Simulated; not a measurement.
Habitual settings against a tight run: Ti2HC (R-3m, 4 atoms in the cell)

Self-consistent single point.

```
CELL_PARAMETERS angstrom
      1.51174     0.87280     4.68172
     -1.51174     0.87280     4.68172
      0.00000    -1.74561     4.68172
ATOMIC_POSITIONS crystal
  Ti 0.75606 0.75606 0.75606
  Ti 0.24394 0.24394 0.24394
  H  0.00000 0.00000 0.00000
  C  0.50000 0.50000 0.50000
```

Computed with PBEsol, PAW files made with PBE (plane waves).

Base settings: basis.ecutwfc = 420 eV; kpoints.mp_grid.grid = 13 13 13; hamiltonian.xc = pbesol; hamiltonian.pseudopotentials = {kind: paw} (the program's default PAW files); scf.occupations.method = fermi_dirac; scf.occupations.width = 0.136 eV.

Tight run (finer mesh or higher cutoff; not a proven limit): basis.ecutwfc: 420 eV → 590 eV; kpoints.mp_grid.grid: 13 13 13 → 18 18 18; scf.convergence.dr2_threshold: default (1e-07 eV) → 1e-09 eV. It gave Fermi level (on the code's own zero) 14.85 eV; pressure 11.04 GPa; largest force (vector length) 0.631 eV/Å.

Quick runs, as changes from the base:
- A: the base itself
- B: basis.ecutwfc: 420 eV → 250 eV; kpoints.mp_grid.grid: 13 13 13 → 3 3 3; scf.occupations.method: fermi_dirac → methfessel_paxton; scf.occupations.width: 0.136 eV → 0.2 eV; kpoints.mp_grid.shift: default → 0.5 0.5 0.5; scf.convergence.dr2_threshold: default (1e-07 eV) → 0.001 eV
- C: basis.ecutwfc: 420 eV → 210 eV; kpoints.mp_grid.grid: 13 13 13 → 2 2 2
- D: kpoints.mp_grid.grid: 13 13 13 → 4 4 4; hamiltonian.xc: pbesol → lda; scf.occupations.width: 0.136 eV → 0.272 eV [LDA (PW92)]
- E: basis.ecutwfc: 420 eV → 295 eV; kpoints.mp_grid.grid: 13 13 13 → 8 8 8
- F: basis.ecutwfc: 420 eV → 250 eV; kpoints.mp_grid.grid: 13 13 13 → 6 6 6; kpoints.mp_grid.shift: default → 0.5 0.5 0.5; scf.convergence.dr2_threshold: default (1e-07 eV) → 0.001 eV

Energies are extrapolated to zero smearing width, which holds to low order in the width alone.

Dashes: energy of D, another energy zero.

† marks runs with another functional, U, potentials or spin treatment: their distance from the tight run is not a convergence error alone.

The count of work is k-points × plane waves × bands × iterations; it is no time. 

Pressures in the table are the program's without its Pulay estimate, at a fixed set of plane waves; the tight run's value above holds the estimate.

The starting cell comes from a database of computed structures (which also holds hypothetical and non-ambient phases and stackings), without a prior relaxation at this level. Its lattice was rescaled by a random factor within 2.5 % of one. Spin polarisation is off. In the base run, with a pressure of about 11 GPa the cell is away from its equilibrium volume at this level.

```tsv
run	energy less tight (meV/atom)	pressure less tight (GPa)	largest miss in a force vector (eV/Å)	count of work / tight
A	1.7	-0.13	0.005	0.21
B	363.3	-38.18	0.479	0.0020
C	1109.1	-103.01	0.815	0.0014
D†	–	-4.58	0.036	0.013
E	74.2	-9.37	0.045	0.036
F	358.7	-38.43	0.363	0.0092
```

Among the runs at the tight run's level, the energy misses run from 1.7 to 1109.1 meV/atom.

Keys are those of the program.
